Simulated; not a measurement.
# Response to strain in SnSe

Take SnSe in the rock salt structure (space group Fm-3m, No. 225) as the base.

```yaml
crystal:
  lattice:
    - [0.00000, 3.03021, 3.03021]
    - [3.03021, 0.00000, 3.03021]
    - [3.03021, 3.03021, 0.00000]
  atoms:
    - { symbol: Sn, position: [0.00000, 0.00000, 0.00000] }
    - { symbol: Se, position: [0.50000, 0.50000, 0.50000] }
```

Cartesian axes are those of the cell as printed.

Strains are applied to the cell and any free atomic positions relax; under biaxial strain the out-of-plane vector relaxes too.

Level of theory: PBE (PAW, no spin-orbit coupling), earlier PAW set.

Notes on the quantities. pressure: mean of the normal stresses, compression positive; energy relative to the base: free energy F.

```json
[
 {"change": "base", "pressure": "0.0 GPa", "energy relative to the base": "0 meV/atom", "volume per atom": "27.82 Å³", "space group": "Fm-3m (No. 225)"},
 {"change": "biaxial strain −0.70 %, plane normal [111], relaxed out of plane", "pressure": "0.3 GPa", "energy relative to the base": "+0.6 meV/atom", "volume per atom": "27.63 Å³", "space group": "R-3m (No. 166)"},
 {"change": "biaxial strain +1.44 %, plane normal [111], relaxed out of plane", "pressure": "-0.7 GPa", "energy relative to the base": "+2.6 meV/atom", "volume per atom": "28.22 Å³", "space group": "R-3m (No. 166)"},
 {"change": "isotropic strain −0.31 %", "pressure": "0.5 GPa", "energy relative to the base": "+0.4 meV/atom", "volume per atom": "27.57 Å³", "space group": "Fm-3m (No. 225)"},
 {"change": "tensor shear ε_xy = +0.83 %", "pressure": "0.0 GPa", "energy relative to the base": "+0.4 meV/atom", "volume per atom": "27.82 Å³", "space group": "Immm (No. 71)"}
]
```

A case with no gap was solved on a k-mesh chosen for an insulator, which is coarse for it. Stability against distortions was not tested. The final runs are not spin-polarised.
